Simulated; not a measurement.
Start of a relaxation of (Zr,W)N alloy cell WZrN2 (rock salt start), prepared with a machine-learned potential:

```xyz
16
Lattice="0.0034 4.4910 4.4910 4.4944 0.0000 4.4944 4.4944 4.4944 0.0000" Properties=species:S:1:pos:R:3 pbc="T T T"
Zr     0.0000     0.0000     0.0000
Zr     2.2472     2.2472     0.0000
Zr     2.2472     0.0000     2.2472
Zr     4.4944     2.2472     2.2472
W      0.0017     2.2455     2.2455
W      2.2489     4.4927     2.2455
W      2.2489     2.2455     4.4927
W      4.4960     4.4927     4.4927
N      2.2109     2.2835     2.2835
N      4.4580     4.5307     2.2835
N      4.4580     2.2835     4.5307
N      6.7052     4.5307     4.5307
N      2.2868     4.4547     4.4547
N      4.5340     6.7019     4.4547
N      4.5340     4.4547     6.7019
N      6.7812     6.7019     6.7019
```

Computed with PBE (plane waves to 420 eV, PAW). No spin–orbit coupling. Its k-point mesh 5×5×5, Fermi–Dirac width 0.05 eV.

Held fixed: nothing of the cell; free forces relaxed under 0.03 eV/Å.

Question: What does it relax into, and how much energy is released?

Answer: The energy falls by 0.115 eV, and the end has space group R-3m, which the start had and the run cannot lower.

```xyz
16
Lattice="0.0450 4.4340 4.4340 4.4790 0.0000 4.4790 4.4790 4.4790 0.0000" Properties=species:S:1:pos:R:3 pbc="T T T"
Zr     0.0000     0.0000     0.0000
Zr     2.2395     2.2395     0.0000
Zr     2.2395     0.0000     2.2395
Zr     4.4790     2.2395     2.2395
W      0.0225     2.2170     2.2170
W      2.2620     4.4565     2.2170
W      2.2620     2.2170     4.4565
W      4.5015     4.4565     4.4565
N      2.2173     2.2617     2.2617
N      4.4568     4.5012     2.2617
N      4.4568     2.2617     4.5012
N      6.6963     4.5012     4.5012
N      2.3067     4.4118     4.4118
N      4.5462     6.6513     4.4118
N      4.5462     4.4118     6.6513
N      6.7857     6.6513     6.6513
```
